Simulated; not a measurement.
The reference is Si in the diamond structure (space group Fd-3m, No. 227).

```
CELL_PARAMETERS angstrom
      0.00000     2.73515     2.73515
      2.73515     0.00000     2.73515
      2.73515     2.73515     0.00000
ATOMIC_POSITIONS crystal
  Si 0.00000 0.00000 0.00000
  Si 0.25000 0.25000 0.25000
```

Cartesian axes are those of the cell as printed.

Method: PBE (plane waves to 420 eV, PAW, without spin-orbit coupling).

Strains are applied to the cell and any free atomic positions relax; under biaxial strain the out-of-plane vector relaxes too.

One change was made to it. Results:

```csv
quantity,base,after
"valence-band top at Γ (three highest levels, from the VBM)","0.00, 0.00, 0.00 eV","0.00, -0.29, -0.29 eV"
energy relative to the base (free energy F),0 meV/atom,+13 meV/atom
```

Question: Which change produced these results?
(A) biaxial strain −0.50 %, plane normal [001], relaxed out of plane
(B) biaxial strain +2.50 %, plane normal [001], relaxed out of plane
(C) biaxial strain +3.00 %, plane normal [001], relaxed out of plane

Answer: B, biaxial strain +2.50 %, plane normal [001], relaxed out of plane. For comparison, the valence-band top at Γ in the other runs: biaxial strain +3.00 %, plane normal [001], relaxed out of plane gives 0.00, -0.34, -0.34 eV; biaxial strain −0.50 %, plane normal [001], relaxed out of plane gives 0.00, 0.00, -0.06 eV.

The levels and masses belong to the bands next to the band gap. No phonon test of stability was made.

The program is a first-principles code.
